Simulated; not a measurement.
Consider the following.

End structure of the (20-21) surface of hexagonal (lonsdaleite) Si in its 1x1 cell, outermost plane spacing 0.27 Å in the ideal cut:

```
CELL_PARAMETERS angstrom
      3.85150     0.00000     0.00000
     -1.92575    13.15946     0.00000
      0.00000     0.00000    28.50000
ATOMIC_POSITIONS crystal
  Si 0.50370 0.00798 0.31056
  Si 0.86849 0.73828 0.28784
  Si 0.58992 0.17971 0.30518
  Si 0.95371 0.90804 0.31808
  Si 0.74160 0.48284 0.35721
  Si 0.10703 0.21384 0.35021
  Si 0.82985 0.65980 0.36392
  Si 0.19492 0.38938 0.37029
  Si 0.97209 0.94443 0.40103
  Si 0.34617 0.69241 0.40991
  Si 0.05968 0.11943 0.42050
  Si 0.43261 0.86535 0.43264
  Si 0.20681 0.41344 0.45463
  Si 0.57743 0.15488 0.46531
  Si 0.29394 0.58788 0.47723
  Si 0.66536 0.33050 0.48462
  Si 0.44009 0.88040 0.51538
  Si 0.81151 0.62303 0.52277
  Si 0.52802 0.05601 0.53469
  Si 0.89864 0.79746 0.54537
  Si 0.67283 0.34555 0.56735
  Si 0.04577 0.09146 0.57950
  Si 0.75928 0.51849 0.59009
  Si 0.13336 0.26647 0.59897
  Si 0.91053 0.82152 0.62971
  Si 0.27560 0.55111 0.63607
  Si 0.99842 0.99706 0.64979
  Si 0.36385 0.72806 0.64279
  Si 0.15173 0.30284 0.68192
  Si 0.51552 0.03116 0.69483
  Si 0.23695 0.47261 0.71215
  Si 0.60174 0.20289 0.68944
```

Set-up: 32 atoms, 12.2 Å thick at the start; mesh 7x2x1; 0.025 eV smearing; dipole correction on; single point; on the structure that PBE left under its start's symmetry; no spin (no spin-polarised run to compare, though such a face may carry moments), no spin-orbit, no U. The slab shows no gap over 0.04 eV on its mesh.

Task: What is the computed work function of the top face (unnamed code with r2SCAN, at the PBE geometry)?

Result: 5.06 eV

Task: Predict the surface energy (mean of both faces) from r2SCAN, at the PBE geometry.

Result: 1.67 J/m^2
